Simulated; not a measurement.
A periodic model of liquid or glassy (it is in mid-quench) alumina (Al$_{32}$O$_{47}$): The frame is taken from the quench, at a set temperature of 2175 K (mean kinetic temperature of the ramp that ends there 2268 K), run with the CHGNet potential and a short-range wall. O atoms were pushed apart under 1.9 Å during the dynamics, to hinder bonds among them. The volume is set by the preparation, not predicted. It is a model cell: composition and starting density were chosen by hand, and all elements were melted together. Formal charges leave 2 electrons over. The stretch lasted under a few ps.

```
Al32O47
1.0
    9.84742     0.00000     0.00000
    0.00000     9.84742     0.00000
    0.00000     0.00000     9.84742
Al O
32 47
Direct
  0.97847   0.54398   0.26222
  0.79974   0.83433   0.95646
  0.09422   0.65353   0.00795
  0.74823   0.90265   0.54765
  0.44566   0.34761   0.36753
  0.39645   0.88508   0.56476
  0.69711   0.12778   0.88138
  0.02587   0.40712   0.56114
  0.58362   0.85489   0.32664
  0.50179   0.31173   0.01927
  0.28789   0.21392   0.55032
  0.07202   0.99482   0.58357
  0.48690   0.55453   0.62508
  0.57280   0.65090   0.10200
  0.16915   0.19353   0.97255
  0.06928   0.87071   0.83974
  0.96853   0.75684   0.52063
  0.24091   0.40915   0.84945
  0.51478   0.08371   0.67757
  0.77986   0.52352   0.03958
  0.91817   0.10773   0.04203
  0.31926   0.84353   0.06751
  0.73859   0.31325   0.25238
  0.08358   0.22692   0.30412
  0.43656   0.62046   0.36878
  0.73466   0.27486   0.56509
  0.09842   0.82496   0.29122
  0.36737   0.09834   0.23128
  0.93737   0.32861   0.86607
  0.81291   0.57568   0.70198
  0.34836   0.67022   0.84131
  0.85751   0.99801   0.27360
  0.99884   0.57465   0.59599
  0.73111   0.92949   0.37064
  0.02862   0.24337   0.08815
  0.80194   0.46376   0.20298
  0.42716   0.68985   0.01967
  0.82488   0.21448   0.94129
  0.15218   0.81321   0.49314
  0.26484   0.25973   0.32361
  0.43763   0.92657   0.19090
  0.58706   0.92840   0.59166
  0.31336   0.30778   0.96410
  0.61495   0.44850   0.05234
  0.34534   0.03784   0.65776
  0.39479   0.72615   0.63921
  0.61239   0.69463   0.28686
  0.79344   0.73063   0.56629
  0.14508   0.09183   0.43330
  0.75053   0.96136   0.83769
  0.41011   0.51830   0.23547
  0.21289   0.56594   0.92694
  0.36256   0.52722   0.77478
  0.82923   0.96177   0.09201
  0.00620   0.38272   0.38018
  0.45885   0.24130   0.55239
  0.26654   0.83060   0.87199
  0.89195   0.32626   0.67557
  0.38671   0.49451   0.49752
  0.10289   0.30900   0.85634
  0.41693   0.80871   0.38413
  0.98857   0.69834   0.34693
  0.01842   0.85775   0.68801
  0.73254   0.69704   0.03357
  0.04075   0.05909   0.91183
  0.26198   0.08991   0.08837
  0.64706   0.33777   0.40975
  0.52085   0.23401   0.20813
  0.65907   0.19298   0.68397
  0.97232   0.53722   0.07400
  0.18161   0.33866   0.62545
  0.02638   0.96804   0.23160
  0.93039   0.95317   0.49689
  0.65353   0.50467   0.64996
  0.97126   0.76087   0.93618
  0.85493   0.48862   0.87914
  0.85374   0.17063   0.24516
  0.54334   0.14983   0.92915
  0.17547   0.76633   0.14251
```

The numbers are results of PBE, scalar-relativistic without spin-orbit coupling (plane waves to 420 eV, PAW), not measurements. Sampling: the zone centre alone; Fermi-Dirac width 0.1 eV; no spin polarisation.

### Question
What static pressure (without the ions' kinetic part) does the frame have on this sampling and cutoff?

### Answer
3.91 GPa

### Question
Give the DFT forces beside those of the CHGNet potential, and the mean absolute difference of the components.

### Answer

```json
[
 {"atom": "Al1", "Fx": "-2.34", "Fy": "-2.90", "Fz": "-0.87", "Fx CHGNet": "-1.76", "Fy CHGNet": "-2.85", "Fz CHGNet": "-1.11"},
 {"atom": "Al2", "Fx": "1.58", "Fy": "3.05", "Fz": "0.41", "Fx CHGNet": "1.49", "Fy CHGNet": "2.92", "Fz CHGNet": "0.14"},
 {"atom": "Al3", "Fx": "-1.45", "Fy": "-0.38", "Fz": "2.21", "Fx CHGNet": "-1.31", "Fy CHGNet": "-0.24", "Fz CHGNet": "1.89"},
 {"atom": "Al4", "Fx": "3.36", "Fy": "-0.19", "Fz": "0.62", "Fx CHGNet": "3.35", "Fy CHGNet": "-0.43", "Fz CHGNet": "0.57"},
 {"atom": "Al5", "Fx": "0.10", "Fy": "0.71", "Fz": "-0.76", "Fx CHGNet": "0.08", "Fy CHGNet": "0.74", "Fz CHGNet": "-0.68"},
 {"atom": "Al6", "Fx": "-1.17", "Fy": "-2.69", "Fz": "-1.55", "Fx CHGNet": "-1.22", "Fy CHGNet": "-2.62", "Fz CHGNet": "-1.35"},
 {"atom": "Al7", "Fx": "1.02", "Fy": "-2.76", "Fz": "-3.98", "Fx CHGNet": "1.05", "Fy CHGNet": "-2.88", "Fz CHGNet": "-3.75"},
 {"atom": "Al8", "Fx": "0.99", "Fy": "-1.10", "Fz": "1.02", "Fx CHGNet": "0.95", "Fy CHGNet": "-1.06", "Fz CHGNet": "1.14"},
 {"atom": "Al9", "Fx": "-4.00", "Fy": "1.33", "Fz": "-1.87", "Fx CHGNet": "-3.63", "Fy CHGNet": "1.41", "Fz CHGNet": "-1.62"},
 {"atom": "Al10", "Fx": "-2.12", "Fy": "-1.94", "Fz": "1.13", "Fx CHGNet": "-1.90", "Fy CHGNet": "-1.75", "Fz CHGNet": "0.98"},
 {"atom": "Al11", "Fx": "-2.83", "Fy": "-0.80", "Fz": "-0.86", "Fx CHGNet": "-2.06", "Fy CHGNet": "-0.73", "Fz CHGNet": "-0.66"},
 {"atom": "Al12", "Fx": "2.41", "Fy": "-0.70", "Fz": "-2.77", "Fx CHGNet": "2.38", "Fy CHGNet": "-0.89", "Fz CHGNet": "-2.20"},
 {"atom": "Al13", "Fx": "-1.90", "Fy": "0.40", "Fz": "3.10", "Fx CHGNet": "-1.82", "Fy CHGNet": "0.59", "Fz CHGNet": "2.68"},
 {"atom": "Al14", "Fx": "-1.55", "Fy": "-2.11", "Fz": "3.05", "Fx CHGNet": "-1.27", "Fy CHGNet": "-1.93", "Fz CHGNet": "2.72"},
 {"atom": "Al15", "Fx": "-0.05", "Fy": "-2.32", "Fz": "2.88", "Fx CHGNet": "-0.06", "Fy CHGNet": "-2.21", "Fz CHGNet": "2.53"},
 {"atom": "Al16", "Fx": "3.20", "Fy": "3.20", "Fz": "4.48", "Fx CHGNet": "3.01", "Fy CHGNet": "2.95", "Fz CHGNet": "4.14"},
 {"atom": "Al17", "Fx": "2.84", "Fy": "-1.35", "Fz": "1.81", "Fx CHGNet": "2.61", "Fy CHGNet": "-0.84", "Fz CHGNet": "1.82"},
 {"atom": "Al18", "Fx": "1.25", "Fy": "3.23", "Fz": "-2.85", "Fx CHGNet": "1.21", "Fy CHGNet": "2.92", "Fz CHGNet": "-2.73"},
 {"atom": "Al19", "Fx": "1.17", "Fy": "2.53", "Fz": "-0.98", "Fx CHGNet": "1.11", "Fy CHGNet": "2.21", "Fz CHGNet": "-0.67"},
 {"atom": "Al20", "Fx": "3.02", "Fy": "-1.01", "Fz": "-1.07", "Fx CHGNet": "2.56", "Fy CHGNet": "-0.77", "Fz CHGNet": "-1.22"},
 {"atom": "Al21", "Fx": "2.85", "Fy": "-0.90", "Fz": "1.74", "Fx CHGNet": "2.42", "Fy CHGNet": "-0.87", "Fz CHGNet": "1.51"},
 {"atom": "Al22", "Fx": "1.29", "Fy": "1.20", "Fz": "-0.68", "Fx CHGNet": "1.23", "Fy CHGNet": "0.98", "Fz CHGNet": "-0.51"},
 {"atom": "Al23", "Fx": "-1.62", "Fy": "-1.59", "Fz": "1.36", "Fx CHGNet": "-1.54", "Fy CHGNet": "-1.87", "Fz CHGNet": "1.09"},
 {"atom": "Al24", "Fx": "-0.09", "Fy": "-0.78", "Fz": "-1.21", "Fx CHGNet": "-0.04", "Fy CHGNet": "-0.99", "Fz CHGNet": "-1.23"},
 {"atom": "Al25", "Fx": "-0.29", "Fy": "1.80", "Fz": "-0.34", "Fx CHGNet": "-0.36", "Fy CHGNet": "1.80", "Fz CHGNet": "-0.27"},
 {"atom": "Al26", "Fx": "1.08", "Fy": "4.12", "Fz": "-1.58", "Fx CHGNet": "0.59", "Fy CHGNet": "3.98", "Fz CHGNet": "-1.38"},
 {"atom": "Al27", "Fx": "1.88", "Fy": "0.87", "Fz": "2.31", "Fx CHGNet": "2.01", "Fy CHGNet": "1.08", "Fz CHGNet": "2.47"},
 {"atom": "Al28", "Fx": "0.24", "Fy": "0.99", "Fz": "-1.94", "Fx CHGNet": "0.16", "Fy CHGNet": "0.95", "Fz CHGNet": "-2.06"},
 {"atom": "Al29", "Fx": "-2.19", "Fy": "1.10", "Fz": "-1.53", "Fx CHGNet": "-2.07", "Fy CHGNet": "1.07", "Fz CHGNet": "-1.13"},
 {"atom": "Al30", "Fx": "0.74", "Fy": "-0.98", "Fz": "-1.60", "Fx CHGNet": "0.58", "Fy CHGNet": "-0.69", "Fz CHGNet": "-1.40"},
 {"atom": "Al31", "Fx": "-1.25", "Fy": "5.46", "Fz": "2.32", "Fx CHGNet": "-0.72", "Fy CHGNet": "5.83", "Fz CHGNet": "2.46"},
 {"atom": "Al32", "Fx": "1.52", "Fy": "-0.79", "Fz": "-0.14", "Fx CHGNet": "1.86", "Fy CHGNet": "-0.72", "Fz CHGNet": "-0.43"},
 {"atom": "O33", "Fx": "-2.17", "Fy": "1.23", "Fz": "1.34", "Fx CHGNet": "-2.13", "Fy CHGNet": "0.90", "Fz CHGNet": "1.27"},
 {"atom": "O34", "Fx": "-1.57", "Fy": "0.46", "Fz": "-0.62", "Fx CHGNet": "-1.51", "Fy CHGNet": "0.51", "Fz CHGNet": "-0.49"},
 {"atom": "O35", "Fx": "1.89", "Fy": "0.33", "Fz": "2.29", "Fx CHGNet": "1.84", "Fy CHGNet": "0.44", "Fz CHGNet": "2.41"},
 {"atom": "O36", "Fx": "0.83", "Fy": "0.55", "Fz": "2.71", "Fx CHGNet": "1.32", "Fy CHGNet": "0.81", "Fz CHGNet": "2.85"},
 {"atom": "O37", "Fx": "-0.21", "Fy": "1.99", "Fz": "-1.59", "Fx CHGNet": "-0.21", "Fy CHGNet": "2.03", "Fz CHGNet": "-1.48"},
 {"atom": "O38", "Fx": "-0.06", "Fy": "2.23", "Fz": "0.30", "Fx CHGNet": "0.02", "Fy CHGNet": "2.27", "Fz CHGNet": "0.10"},
 {"atom": "O39", "Fx": "0.16", "Fy": "1.65", "Fz": "-2.14", "Fx CHGNet": "0.22", "Fy CHGNet": "1.79", "Fz CHGNet": "-2.00"},
 {"atom": "O40", "Fx": "3.16", "Fy": "0.44", "Fz": "0.02", "Fx CHGNet": "2.94", "Fy CHGNet": "0.29", "Fz CHGNet": "0.29"},
 {"atom": "O41", "Fx": "1.00", "Fy": "1.23", "Fz": "-0.89", "Fx CHGNet": "0.86", "Fy CHGNet": "1.28", "Fz CHGNet": "-0.95"},
 {"atom": "O42", "Fx": "-3.61", "Fy": "1.83", "Fz": "0.92", "Fx CHGNet": "-3.55", "Fy CHGNet": "1.74", "Fz CHGNet": "0.63"},
 {"atom": "O43", "Fx": "4.05", "Fy": "-0.43", "Fz": "1.31", "Fx CHGNet": "4.10", "Fy CHGNet": "-0.52", "Fz CHGNet": "1.62"},
 {"atom": "O44", "Fx": "-1.18", "Fy": "0.86", "Fz": "-1.45", "Fx CHGNet": "-1.14", "Fy CHGNet": "0.80", "Fz CHGNet": "-1.34"},
 {"atom": "O45", "Fx": "-1.19", "Fy": "-0.72", "Fz": "-0.62", "Fx CHGNet": "-0.76", "Fy CHGNet": "-0.68", "Fz CHGNet": "-0.91"},
 {"atom": "O46", "Fx": "1.65", "Fy": "-0.79", "Fz": "2.11", "Fx CHGNet": "1.60", "Fy CHGNet": "-0.55", "Fz CHGNet": "1.85"},
 {"atom": "O47", "Fx": "-0.01", "Fy": "-3.11", "Fz": "-2.19", "Fx CHGNet": "0.28", "Fy CHGNet": "-3.23", "Fz CHGNet": "-1.95"},
 {"atom": "O48", "Fx": "-0.25", "Fy": "-0.35", "Fz": "1.62", "Fx CHGNet": "-0.18", "Fy CHGNet": "-0.21", "Fz CHGNet": "1.32"},
 {"atom": "O49", "Fx": "-0.06", "Fy": "1.05", "Fz": "3.14", "Fx CHGNet": "0.14", "Fy CHGNet": "1.44", "Fz CHGNet": "2.71"},
 {"atom": "O50", "Fx": "-0.34", "Fy": "-1.03", "Fz": "-0.18", "Fx CHGNet": "-0.31", "Fy CHGNet": "-0.76", "Fz CHGNet": "-0.14"},
 {"atom": "O51", "Fx": "0.66", "Fy": "-1.76", "Fz": "-0.16", "Fx CHGNet": "0.78", "Fy CHGNet": "-1.85", "Fz CHGNet": "0.39"},
 {"atom": "O52", "Fx": "-1.70", "Fy": "0.87", "Fz": "0.65", "Fx CHGNet": "-1.78", "Fy CHGNet": "0.68", "Fz CHGNet": "0.64"},
 {"atom": "O53", "Fx": "4.29", "Fy": "-7.44", "Fz": "-4.67", "Fx CHGNet": "3.86", "Fy CHGNet": "-7.42", "Fz CHGNet": "-4.74"},
 {"atom": "O54", "Fx": "-2.15", "Fy": "-0.94", "Fz": "-0.58", "Fx CHGNet": "-2.23", "Fy CHGNet": "-1.00", "Fz CHGNet": "-0.52"},
 {"atom": "O55", "Fx": "0.35", "Fy": "0.56", "Fz": "-0.86", "Fx CHGNet": "0.32", "Fy CHGNet": "0.65", "Fz CHGNet": "-0.86"},
 {"atom": "O56", "Fx": "-0.43", "Fy": "-0.48", "Fz": "-1.17", "Fx CHGNet": "-0.82", "Fy CHGNet": "-0.58", "Fz CHGNet": "-1.30"},
 {"atom": "O57", "Fx": "-2.16", "Fy": "0.91", "Fz": "1.59", "Fx CHGNet": "-2.16", "Fy CHGNet": "0.90", "Fz CHGNet": "1.43"},
 {"atom": "O58", "Fx": "-0.23", "Fy": "0.10", "Fz": "-2.27", "Fx CHGNet": "-0.39", "Fy CHGNet": "0.22", "Fz CHGNet": "-2.24"},
 {"atom": "O59", "Fx": "1.34", "Fy": "-0.01", "Fz": "-2.69", "Fx CHGNet": "1.40", "Fy CHGNet": "-0.09", "Fz CHGNet": "-2.74"},
 {"atom": "O60", "Fx": "-0.54", "Fy": "0.06", "Fz": "-1.08", "Fx CHGNet": "-0.63", "Fy CHGNet": "0.25", "Fz CHGNet": "-1.29"},
 {"atom": "O61", "Fx": "-0.23", "Fy": "-0.34", "Fz": "3.90", "Fx CHGNet": "-0.27", "Fy CHGNet": "-0.21", "Fz CHGNet": "3.76"},
 {"atom": "O62", "Fx": "-1.44", "Fy": "-1.50", "Fz": "-1.43", "Fx CHGNet": "-1.70", "Fy CHGNet": "-1.66", "Fz CHGNet": "-1.53"},
 {"atom": "O63", "Fx": "-0.87", "Fy": "-0.20", "Fz": "-1.55", "Fx CHGNet": "-1.06", "Fy CHGNet": "-0.32", "Fz CHGNet": "-1.74"},
 {"atom": "O64", "Fx": "-1.87", "Fy": "-0.88", "Fz": "0.06", "Fx CHGNet": "-1.82", "Fy CHGNet": "-0.94", "Fz CHGNet": "0.27"},
 {"atom": "O65", "Fx": "1.18", "Fy": "-2.44", "Fz": "-1.15", "Fx CHGNet": "0.94", "Fy CHGNet": "-2.69", "Fz CHGNet": "-1.11"},
 {"atom": "O66", "Fx": "0.35", "Fy": "-1.65", "Fz": "0.28", "Fx CHGNet": "0.62", "Fy CHGNet": "-1.61", "Fz CHGNet": "0.59"},
 {"atom": "O67", "Fx": "1.64", "Fy": "-0.47", "Fz": "0.33", "Fx CHGNet": "1.66", "Fy CHGNet": "-0.43", "Fz CHGNet": "0.32"},
 {"atom": "O68", "Fx": "-0.85", "Fy": "0.28", "Fz": "-0.29", "Fx CHGNet": "-1.07", "Fy CHGNet": "0.12", "Fz CHGNet": "-0.29"},
 {"atom": "O69", "Fx": "-0.79", "Fy": "-3.60", "Fz": "4.33", "Fx CHGNet": "-0.68", "Fy CHGNet": "-3.16", "Fz CHGNet": "3.94"},
 {"atom": "O70", "Fx": "3.06", "Fy": "1.81", "Fz": "2.48", "Fx CHGNet": "2.49", "Fy CHGNet": "1.68", "Fz CHGNet": "2.89"},
 {"atom": "O71", "Fx": "0.51", "Fy": "-0.52", "Fz": "-0.79", "Fx CHGNet": "0.12", "Fy CHGNet": "-0.53", "Fz CHGNet": "-0.81"},
 {"atom": "O72", "Fx": "0.06", "Fy": "0.95", "Fz": "0.47", "Fx CHGNet": "-0.09", "Fy CHGNet": "0.80", "Fz CHGNet": "0.74"},
 {"atom": "O73", "Fx": "-4.50", "Fy": "0.28", "Fz": "-1.32", "Fx CHGNet": "-4.62", "Fy CHGNet": "0.19", "Fz CHGNet": "-1.38"},
 {"atom": "O74", "Fx": "0.79", "Fy": "0.21", "Fz": "0.50", "Fx CHGNet": "1.00", "Fy CHGNet": "-0.28", "Fz CHGNet": "0.33"},
 {"atom": "O75", "Fx": "-0.55", "Fy": "0.89", "Fz": "-0.58", "Fx CHGNet": "-0.29", "Fy CHGNet": "0.91", "Fz CHGNet": "-0.39"},
 {"atom": "O76", "Fx": "-1.28", "Fy": "0.91", "Fz": "-2.67", "Fx CHGNet": "-1.20", "Fy CHGNet": "0.61", "Fz CHGNet": "-2.65"},
 {"atom": "O77", "Fx": "-1.30", "Fy": "1.68", "Fz": "0.72", "Fx CHGNet": "-1.53", "Fy CHGNet": "1.82", "Fz CHGNet": "0.93"},
 {"atom": "O78", "Fx": "-3.32", "Fy": "1.88", "Fz": "0.88", "Fx CHGNet": "-3.34", "Fy CHGNet": "1.89", "Fz CHGNet": "0.85"},
 {"atom": "O79", "Fx": "0.23", "Fy": "-1.30", "Fz": "-0.88", "Fx CHGNet": "0.06", "Fy CHGNet": "-1.36", "Fz CHGNet": "-1.07"}
]
```
(forces in eV/Å)
Mean absolute difference 0.169 eV/Å against an r.m.s. DFT component of 1.86 eV/Å.
